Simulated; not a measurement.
Consider this model of 4H silicon carbide, C vacancy. The frame is taken from a snapshot of dynamics held at 650 K (mean kinetic temperature of the stretch 668 K), run with the CHGNet potential and a short-range wall. The name is that of the starting crystal, which the dynamics can distort; the cell is held at a set size, which can lie a per cent or two off the relaxed lattice, and any defect was built in by hand and is neutral. The stretch lasted under a few ps.

```yaml
crystal:
  lattice:
    - [9.20170, 0.00000, 0.00000]
    - [0.00000, 10.62521, 0.00000]
    - [0.00000, 0.00000, 10.04137]
  atoms:
    - { symbol: Si, position: [0.00191, 0.00343, 0.50683] }
    - { symbol: Si, position: [0.01030, 0.98999, 0.00517] }
    - { symbol: Si, position: [0.17135, 0.08488, 0.75202] }
    - { symbol: Si, position: [0.99500, 0.16876, 0.25751] }
    - { symbol: C, position: [0.00156, 0.98449, 0.67948] }
    - { symbol: C, position: [0.00341, 0.00363, 0.20264] }
    - { symbol: C, position: [0.16810, 0.09515, 0.93200] }
    - { symbol: C, position: [0.00225, 0.15894, 0.43874] }
    - { symbol: Si, position: [0.17621, 0.24846, 0.48879] }
    - { symbol: Si, position: [0.17313, 0.26591, 0.99950] }
    - { symbol: Si, position: [0.01004, 0.33840, 0.76073] }
    - { symbol: Si, position: [0.17422, 0.42420, 0.24131] }
    - { symbol: C, position: [0.17627, 0.25642, 0.69268] }
    - { symbol: C, position: [0.17015, 0.25759, 0.19486] }
    - { symbol: C, position: [0.99726, 0.32787, 0.94765] }
    - { symbol: C, position: [0.17905, 0.42344, 0.42963] }
    - { symbol: Si, position: [0.00156, 0.49573, 0.49529] }
    - { symbol: Si, position: [0.00379, 0.50458, 0.99588] }
    - { symbol: Si, position: [0.14826, 0.57419, 0.75407] }
    - { symbol: Si, position: [0.99557, 0.67462, 0.25983] }
    - { symbol: C, position: [0.98912, 0.49173, 0.68000] }
    - { symbol: C, position: [0.98957, 0.51160, 0.17921] }
    - { symbol: C, position: [0.16304, 0.59517, 0.93422] }
    - { symbol: C, position: [0.98726, 0.68143, 0.44036] }
    - { symbol: Si, position: [0.16487, 0.75551, 0.50511] }
    - { symbol: Si, position: [0.17742, 0.74586, 0.01896] }
    - { symbol: Si, position: [0.98029, 0.82629, 0.75156] }
    - { symbol: Si, position: [0.16776, 0.91683, 0.25740] }
    - { symbol: C, position: [0.16092, 0.75282, 0.20952] }
    - { symbol: C, position: [0.00405, 0.83347, 0.93851] }
    - { symbol: C, position: [0.16949, 0.91270, 0.43892] }
    - { symbol: Si, position: [0.34023, 0.99946, 0.50350] }
    - { symbol: Si, position: [0.33397, 0.00726, 0.00313] }
    - { symbol: Si, position: [0.51259, 0.07978, 0.74986] }
    - { symbol: Si, position: [0.34084, 0.17274, 0.22625] }
    - { symbol: C, position: [0.34617, 0.00452, 0.69504] }
    - { symbol: C, position: [0.33053, 0.99156, 0.18231] }
    - { symbol: C, position: [0.49431, 0.07989, 0.92966] }
    - { symbol: C, position: [0.33399, 0.15523, 0.43220] }
    - { symbol: Si, position: [0.49233, 0.24448, 0.50399] }
    - { symbol: Si, position: [0.50210, 0.25214, 0.99765] }
    - { symbol: Si, position: [0.33977, 0.32863, 0.75153] }
    - { symbol: Si, position: [0.50182, 0.41193, 0.24924] }
    - { symbol: C, position: [0.50622, 0.24151, 0.68192] }
    - { symbol: C, position: [0.50092, 0.25692, 0.18126] }
    - { symbol: C, position: [0.33284, 0.33606, 0.93359] }
    - { symbol: C, position: [0.50547, 0.42026, 0.44380] }
    - { symbol: Si, position: [0.32930, 0.50290, 0.49745] }
    - { symbol: Si, position: [0.33636, 0.50235, 0.00193] }
    - { symbol: Si, position: [0.48408, 0.58224, 0.74920] }
    - { symbol: Si, position: [0.34519, 0.67347, 0.25228] }
    - { symbol: C, position: [0.31364, 0.49542, 0.68034] }
    - { symbol: C, position: [0.34085, 0.51471, 0.18833] }
    - { symbol: C, position: [0.50326, 0.58468, 0.93575] }
    - { symbol: C, position: [0.32999, 0.66901, 0.42669] }
    - { symbol: Si, position: [0.49730, 0.75653, 0.49868] }
    - { symbol: Si, position: [0.49800, 0.75539, 0.98499] }
    - { symbol: Si, position: [0.32193, 0.84129, 0.75234] }
    - { symbol: Si, position: [0.49406, 0.90708, 0.24029] }
    - { symbol: C, position: [0.49685, 0.75031, 0.70132] }
    - { symbol: C, position: [0.51052, 0.75354, 0.18577] }
    - { symbol: C, position: [0.33361, 0.83966, 0.95203] }
    - { symbol: C, position: [0.50872, 0.92186, 0.42364] }
    - { symbol: Si, position: [0.67542, 0.99052, 0.51066] }
    - { symbol: Si, position: [0.66900, 0.00927, 0.99886] }
    - { symbol: Si, position: [0.84212, 0.08149, 0.74087] }
    - { symbol: Si, position: [0.66374, 0.15870, 0.24635] }
    - { symbol: C, position: [0.68104, 0.99430, 0.70392] }
    - { symbol: C, position: [0.66910, 0.99023, 0.18210] }
    - { symbol: C, position: [0.83152, 0.09518, 0.92661] }
    - { symbol: C, position: [0.66773, 0.16189, 0.44488] }
    - { symbol: Si, position: [0.83176, 0.23855, 0.49176] }
    - { symbol: Si, position: [0.84154, 0.24901, 0.99129] }
    - { symbol: Si, position: [0.66368, 0.33939, 0.74667] }
    - { symbol: Si, position: [0.83306, 0.41399, 0.24584] }
    - { symbol: C, position: [0.83861, 0.25551, 0.68099] }
    - { symbol: C, position: [0.82026, 0.25192, 0.17912] }
    - { symbol: C, position: [0.66814, 0.33180, 0.93477] }
    - { symbol: C, position: [0.83178, 0.40126, 0.42187] }
    - { symbol: Si, position: [0.67643, 0.49924, 0.49345] }
    - { symbol: Si, position: [0.66629, 0.50081, 0.00569] }
    - { symbol: Si, position: [0.82544, 0.57773, 0.75394] }
    - { symbol: Si, position: [0.66755, 0.66278, 0.25007] }
    - { symbol: C, position: [0.65246, 0.49509, 0.68236] }
    - { symbol: C, position: [0.65662, 0.49136, 0.18870] }
    - { symbol: C, position: [0.83374, 0.57702, 0.93533] }
    - { symbol: C, position: [0.65614, 0.65852, 0.43964] }
    - { symbol: Si, position: [0.81338, 0.75671, 0.50082] }
    - { symbol: Si, position: [0.84124, 0.75067, 0.00825] }
    - { symbol: Si, position: [0.65361, 0.83406, 0.75614] }
    - { symbol: Si, position: [0.82453, 0.90826, 0.25631] }
    - { symbol: C, position: [0.81280, 0.73648, 0.69032] }
    - { symbol: C, position: [0.83779, 0.74587, 0.18801] }
    - { symbol: C, position: [0.67679, 0.82912, 0.94731] }
    - { symbol: C, position: [0.83526, 0.91574, 0.45296] }
```

Method: PBE, scalar-relativistic without spin-orbit coupling (plane waves to 420 eV, PAW). Sampling: a 2×2×2 Γ-centred mesh; Fermi-Dirac width 0.01 eV; collinear spin, started from moments on atoms next to the defect (it ended at a net 1.0 μB; no other start was tried, so the spin state can be metastable).

### Question
What static pressure (without the ions' kinetic part) does the frame have on this sampling and cutoff?

### Answer
7.95 GPa

### Question
List the forces that the calculation returns.

### Answer

```csv
atom,Fx,Fy,Fz
Si1,1.14,-2.37,-2.52
Si2,-1.15,3.64,0.03
Si3,0.01,0.01,-1.16
Si4,0.18,0.40,-1.98
C5,1.09,1.91,2.89
C6,-1.04,-1.38,-1.93
C7,-0.01,-1.38,2.51
C8,0.28,1.98,0.43
Si9,-0.87,0.65,1.51
Si10,-1.71,-3.14,1.03
Si11,-1.41,-2.05,-2.03
Si12,-1.26,1.35,0.84
C13,-1.61,-1.83,-1.73
C14,-0.56,-0.60,-1.94
C15,2.99,3.69,-1.79
C16,-2.86,-1.78,-0.28
Si17,-0.67,0.60,-0.99
Si18,-1.21,-0.57,0.84
Si19,0.33,1.33,-1.67
Si20,0.61,-1.92,-0.39
C21,-0.09,1.02,1.26
C22,1.84,-1.19,1.56
C23,1.18,-2.38,0.90
C24,0.52,-2.40,1.61
Si25,0.24,-1.45,0.12
Si26,-1.59,2.12,-0.90
Si27,0.79,-1.55,0.24
Si28,-0.37,0.86,-0.13
C29,1.95,-0.73,-3.17
C30,0.39,-1.24,0.39
C31,0.22,2.18,1.57
Si32,-0.40,-1.22,-0.35
Si33,-1.06,-0.74,-1.56
Si34,-0.37,0.74,-0.06
Si35,-1.64,-2.38,3.83
C36,-1.20,-0.11,-1.64
C37,0.37,2.23,0.74
C38,1.49,1.44,2.53
C39,0.47,2.22,-0.91
Si40,1.55,0.83,-1.92
Si41,0.40,-0.43,-1.34
Si42,0.36,0.61,-1.27
Si43,-1.44,1.85,2.10
C44,-0.42,1.18,2.03
C45,0.64,-2.14,-0.29
C46,1.60,1.16,1.03
C47,-1.46,-1.60,-1.22
Si48,2.39,0.84,-0.16
Si49,0.07,0.90,-0.67
Si50,0.94,-0.63,-0.60
Si51,-1.15,0.48,-1.19
C52,1.61,1.25,1.61
C53,-0.54,-2.66,-1.01
C54,-0.99,-0.10,0.02
C55,0.37,0.23,4.25
Si56,-0.81,-1.08,0.47
Si57,1.91,-0.79,2.50
Si58,0.29,-1.19,0.11
Si59,1.61,3.08,0.62
C60,-2.04,0.27,-2.50
C61,-1.18,-2.53,-1.43
C62,-0.98,-0.32,-1.88
C63,-0.56,-1.15,2.87
Si64,-2.16,2.35,-0.63
Si65,0.50,-1.74,-1.00
Si66,0.50,1.67,1.49
Si67,0.30,0.34,1.06
C68,-2.26,0.09,-2.87
C69,-1.16,1.77,0.64
C70,1.19,-3.37,0.97
C71,-1.39,-1.16,-1.43
Si72,0.85,2.01,1.83
Si73,-3.38,0.00,1.83
Si74,0.89,-2.37,-0.11
Si75,-0.45,0.47,-1.82
C76,0.15,-1.03,0.51
C77,2.07,-1.21,0.73
C78,-0.12,0.89,0.01
C79,1.20,2.10,2.72
Si80,-1.09,-1.97,1.26
Si81,0.05,-0.80,-1.40
Si82,-0.99,-0.86,-1.32
Si83,-0.32,-0.47,-0.04
C84,1.04,1.81,0.09
C85,2.50,2.18,-0.33
C86,0.06,1.24,1.21
C87,0.96,2.58,-1.06
Si88,1.62,-3.07,1.45
Si89,-0.58,-0.91,-1.96
Si90,2.77,-1.40,1.76
Si91,1.79,1.52,0.10
C92,0.82,2.36,-0.55
C93,-1.38,0.67,1.08
C94,-1.40,1.67,-1.43
C95,0.25,0.60,-2.59
```
(forces in eV/Å)
